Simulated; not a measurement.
**The (10-10) surface of WC-type MoN in its 1x1 cell (cut with top plane Mo, bottom plane N), outermost plane spacing 0.83 Å in the ideal cut**

Computed with PBE (plane waves to 420 eV, PAW).

Model: 10-atom slab, Mo5N5, 10.8 Å thick at the start, 13x13x1 mesh, Fermi-Dirac 0.1 eV, dipole correction, all atoms relaxed; held to the start's symmetry, so lower structures may exist; no spin, no spin-orbit, no U.

The surface energy (mean of two unlike faces) comes out as 1.54 J/m². The surface energy before relaxation (mean of two unlike faces) is 1.84 J/m². The work function of the top face is 4.59 eV, the energy released by relaxation is 0.31 eV and the cost is very roughly 4 core-minutes.
